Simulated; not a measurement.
Starting structure for a constructed model of the (0001) surface of hcp Ru, p(2x2) surface alloy, Y on one Ru site of the top plane (bottom of the slab: a bare face, its two planes held).

```yaml
crystal:
  lattice:
    - [5.44280, 0.00000, 0.00000]
    - [-2.72140, 4.71360, 0.00000]
    - [0.00000, 0.00000, 27.00000]
  atoms:
    - { symbol: Ru, position: [0.33333, 0.16667, 0.30003] }
    - { symbol: Ru, position: [0.33333, 0.66667, 0.30003] }
    - { symbol: Ru, position: [0.83333, 0.16667, 0.30003] }
    - { symbol: Ru, position: [0.83333, 0.66667, 0.30003] }
    - { symbol: Ru, position: [0.16667, 0.33333, 0.37953] }
    - { symbol: Ru, position: [0.16667, 0.83333, 0.37953] }
    - { symbol: Ru, position: [0.66667, 0.33333, 0.37953] }
    - { symbol: Ru, position: [0.66667, 0.83333, 0.37953] }
    - { symbol: Ru, position: [0.33333, 0.16667, 0.45903] }
    - { symbol: Ru, position: [0.33333, 0.66667, 0.45903] }
    - { symbol: Ru, position: [0.83333, 0.16667, 0.45903] }
    - { symbol: Ru, position: [0.83333, 0.66667, 0.45903] }
    - { symbol: Ru, position: [0.16667, 0.33333, 0.53853] }
    - { symbol: Ru, position: [0.16667, 0.83333, 0.53853] }
    - { symbol: Ru, position: [0.66667, 0.33333, 0.53853] }
    - { symbol: Ru, position: [0.66667, 0.83333, 0.53853] }
    - { symbol: Ru, position: [0.33333, 0.16667, 0.61803] }
    - { symbol: Ru, position: [0.33333, 0.66667, 0.61803] }
    - { symbol: Ru, position: [0.83333, 0.16667, 0.61803] }
    - { symbol: Ru, position: [0.83333, 0.66667, 0.61803] }
    - { symbol: Y, position: [0.16667, 0.33333, 0.69997] }
    - { symbol: Ru, position: [0.16667, 0.83333, 0.69997] }
    - { symbol: Ru, position: [0.66667, 0.33333, 0.69997] }
    - { symbol: Ru, position: [0.66667, 0.83333, 0.69997] }
```

Computed with PBE (plane waves to 420 eV, PAW).

Model: 24-atom slab, 10.8 Å thick at the start, 8x8x1 mesh, Fermi-Dirac 0.1 eV, dipole correction, 8 atoms held, the rest relaxed; held to the start's symmetry, so lower structures may exist; no spin, no spin-orbit, no U. Held atoms (counted from 1): 1, 2, 3, 4, 5, 6, 7, 8.

**Question.** Which atoms move most when this structure relaxes, how far, and what energy is gained?

**Answer.** the energy falls by 1.43 eV. It is one candidate, not shown to be the stable structure of the face. Moves over a fifth of the largest (Å, atoms counted from 1):

```tsv
atom	Δx	Δy	Δz
Y21	0.00	0.00	0.75
Ru22	0.02	0.01	-0.16
Ru23	0.00	-0.02	-0.16
Ru24	-0.02	0.01	-0.16
```

Path of the relaxation:

| step | E − E_final (eV) | largest force component (eV/Å) |
|---|---|---|
| 1 | 1.432 | 3.143 |
| 2 | 0.685 | 2.004 |
| 3 | 0.260 | 1.271 |
| 4 | 0.044 | 0.525 |
| 5 | 0.003 | 0.091 |
| 6 | 0.001 | 0.029 |
| 7 | 0.000 | 0.002 |
